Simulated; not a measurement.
RuP: pressure series

Consider RuP (space group Pnma, No. 62; a = 5.491 Å, b = 3.118 Å, c = 6.145 Å; a cell from a computed database, its experimental status unchecked).

Cell and atoms are relaxed at each pressure.

Calculations: PBEsol (plane waves to 420 eV, PAW, no SOC).

Notes on the quantities. enthalpy: H = E + PV relative to the base's energy.

| case | enthalpy | shortest interatomic distance |
|---|---|---|
| base | – | 2.344 Å |
| pressure 0.3 GPa | +0.02 eV/atom | 2.344 Å |
| pressure 0.7 GPa | +0.06 eV/atom | 2.343 Å |
| pressure 1.5 GPa | +0.12 eV/atom | 2.341 Å |
| pressure 3 GPa | +0.24 eV/atom | 2.341 Å |

Load acts through the strain it causes; cell and atoms are relaxed under it. The atoms are less tightly relaxed at 1.5 GPa (forces up to 0.007 eV/Å) than at 3 GPa (0.001 eV/Å), so the last digit of the distances is uncertain and their levelling off between these pressures is not a physical trend. Stability against distortions was not tested. The final runs are not spin-polarised.

The program is an electronic-structure code.
